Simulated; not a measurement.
# FeSi (model structure, from the CsCl type, Pm-3m, No. 221): equilibrium lattice constant a by level of theory

No measured value is used here.

| level (code) | value (Å) |
|---|---|
| PBE | 2.759 |
| PBEsol | 2.731 |
| PBE-D3(BJ) | 2.729 |
| r²SCAN | ? |

Task: What belongs in the gaps?

Result: 
- r²SCAN, value (Å): 2.727

PBE, PBEsol, PBE-D3(BJ), r²SCAN: the starting moments vanished in the run, and other orders were not tried. The program's density-functional and Hartree–Fock values are scalar-relativistic unless marked +SOC, with PAW data made under PBE.

A model structure was made by putting elements into a prototype or built by hand; it is no filed structure, need not be a known phase, and can be a saddle point held by its symmetry.
